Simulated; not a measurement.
This concerns the energy of one form of Al2O over another. The value is E(A) − E(B), in meV per atom.

A: Al2O (anti-fluorite, Fm-3m), 3 atoms in the cell; this is a structure built by hand that this text hasn't matched to a measured one; metallic (partly filled levels) with PBE, k-point mesh 10×10×10 on the run's own vectors.
```
CELL_PARAMETERS angstrom
      0.00000     2.84880     2.84880
      2.84880     0.00000     2.84880
      2.84880     2.84880     0.00000
ATOMIC_POSITIONS crystal
  Al 0.25000 0.25000 0.25000
  Al 0.75000 0.75000 0.75000
  O  0.00000 0.00000 0.00000
```

B: Al2O (Pn-3m), 6 atoms in the cell; this is a cell whose start was taken from, or built on, an entry of a structure database, and that this text hasn't matched to a measured one; metallic (partly filled levels) with PBE, k-point mesh 10×10×10 on the run's own vectors.
```yaml
crystal:
  lattice:
    - [4.35547, 0.00000, 0.00000]
    - [0.00000, 4.35547, 0.00000]
    - [0.00000, 0.00000, 4.35547]
  atoms:
    - { symbol: Al, position: [0.25000, 0.25000, 0.75000] }
    - { symbol: Al, position: [0.25000, 0.75000, 0.25000] }
    - { symbol: Al, position: [0.75000, 0.75000, 0.75000] }
    - { symbol: Al, position: [0.75000, 0.25000, 0.25000] }
    - { symbol: O, position: [0.50000, 0.50000, 0.50000] }
    - { symbol: O, position: [0.00000, 0.00000, 0.00000] }
```

All numbers come from an electronic-structure code, plane waves with PAW, its PAW set soft_1, cutoff 500 eV for r2SCAN and 420 eV for the PBE relaxations. The structures are at rest with PBE; other levels are single points on them. Neutral cells; Fermi-Dirac smearing of at most 0.05 eV in the solids, energies taken to zero width. The lattices are those relaxed with PBE, so at other levels the solids can be strained. A dispersion term (D3(BJ), or D4 for r2SCAN) was computed beside these levels and is taken off wherever the name lacks it. Space groups of crystals are read within 0.01 Å. Nuclei at rest; no vibrational terms. Cells are local rest points, mostly with their start's symmetry. No phonons were computed, so the higher form may be unstable once its symmetry is let go.

Q: Give the value at the level r2SCAN.

A: 1431 meV/atom for A less B, so Al2O (Pn-3m) (B) lies lower.
